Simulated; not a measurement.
## NaF: band gap against strain

NaF (rock salt, Fm-3m, 12.399 Å³/atom at rest, cube axes along x, y and z) under a strain ε along a cube axis (axis z), the other axes held. PBEsol in a plane-wave DFT program (PAW, default set), 420 eV, 12×12×12 Γ-centred mesh, Fermi-Dirac smearing 0.05 eV; ions are relaxed within the symmetry of each cell. Gaps are the smallest over the k-mesh and a band path, without spin-orbit coupling; in all rows the valence edge lies at Γ and the conduction edge at Γ.

Here s stands for strain and Eg for gap.

| strain (%) | gap (eV) |
|---|---|
| -3.00 | ? |
| -1.50 | 6.277 |
| -1.00 | 6.251 |
| -0.50 | 6.225 |
| 0.00 | 6.199 |

Task: Fit Eg against s with a straight line, and predict the withheld value at s = -3.00.

Result: Means: s -0.75000, Eg 6.2380. About the means, the sum of products is -0.065000 and the sum of squares of s is 1.2500; the slope is their ratio. Least squares gives Eg = 6.1990 - 0.05200·s. Residuals (row less fit): 0.0000, 0.0000, 0.0000, 0.0000; standard error 0.0000 (degrees of freedom: 2). Over these rows the gap moves by -5.2 ± 0.03 eV per unit strain. At the withheld row, Eg = 6.1990 - 0.05200 × (-3.0) = 6.3550 eV. The calculation gives 6.358 eV, 0.0030 eV above the prediction (1.9 % of the range of Eg in the table). The row lies outside the fitted rows, so this is an extrapolation. The fitted rows scatter only by rounding.

Rows are the converged runs of the series near zero and its far end; series whose fitted rows scatter by over a few per cent of the range, as at a crossing or softening among them, aren't shown in this form. Most that stay on the fit to the last digits aren't either.
